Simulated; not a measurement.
**TiB2, response to strain**

The parent structure is TiB2 (space group P6/mmm, No. 191).

```xyz
3
Lattice="3.0174 0.0000 0.0000 -1.5087 2.6131 0.0000 0.0000 0.0000 3.1851" Properties=species:S:1:pos:R:3 pbc="T T T"
Ti     0.0000     0.0000     0.0000
B      0.0000     1.7421     1.5925
B      1.5087     0.8710     1.5925
```

Cartesian axes are those of the cell as printed.

Strains are applied to the cell and any free atomic positions relax; under biaxial strain the out-of-plane vector relaxes too; under stress the whole cell relaxes.

Calculations: PBEsol, PAW, 420 eV (without spin-orbit coupling).

Notes on the quantities. pressure: mean of the normal stresses, compression positive; energy relative to the base: free energy F.

```json
[
 {"case": "base", "pressure": "0.0 GPa", "energy relative to the base": "0 meV/atom", "shortest interatomic distance": "1.742 Å"},
 {"case": "biaxial strain +2.11 %, plane normal [001]", "pressure": "___", "energy relative to the base": "–", "shortest interatomic distance": "1.779 Å"},
 {"case": "biaxial strain +2.59 %, plane normal [001]", "pressure": "___", "energy relative to the base": "–", "shortest interatomic distance": "1.787 Å"},
 {"case": "isotropic strain −4.19 %", "pressure": "44.0 GPa", "energy relative to the base": "+125 meV/atom", "shortest interatomic distance": "1.669 Å"},
 {"case": "isotropic strain −1.32 %", "pressure": "11.5 GPa", "energy relative to the base": "+11 meV/atom", "shortest interatomic distance": "1.719 Å"},
 {"case": "uniaxial strain ε_xx = +3.68 %", "pressure": "-9.4 GPa", "energy relative to the base": "+22 meV/atom", "shortest interatomic distance": "1.748 Å"},
 {"case": "uniaxial strain ε_yy = −2.79 %", "pressure": "8.7 GPa", "energy relative to the base": "+15 meV/atom", "shortest interatomic distance": "1.701 Å"},
 {"case": "uniaxial strain ε_yy = −1.04 %", "pressure": "3.1 GPa", "energy relative to the base": "+2.0 meV/atom", "shortest interatomic distance": "1.726 Å"},
 {"case": "uniaxial strain ε_yy = +0.44 %", "pressure": "-1.2 GPa", "energy relative to the base": "+0.3 meV/atom", "shortest interatomic distance": "1.744 Å"},
 {"case": "uniaxial stress, 1 GPa tension along z", "pressure": "–", "energy relative to the base": "+0.1 meV/atom", "shortest interatomic distance": "1.741 Å"}
]
```

### Question
Complete the table.

### Answer

- biaxial strain +2.11 %, plane normal [001], pressure: -9.0 GPa
- biaxial strain +2.59 %, plane normal [001], pressure: -10.9 GPa

A case with no gap was solved on a k-mesh chosen for an insulator, which is coarse for it. Without a gap, meshes like the base's 13×13×10 leave anisotropic stresses uncertain by several tenths of a GPa, and small strain energies with them. Beyond what the load breaks, stability against distortions was not tested. All final runs are without spin polarisation.
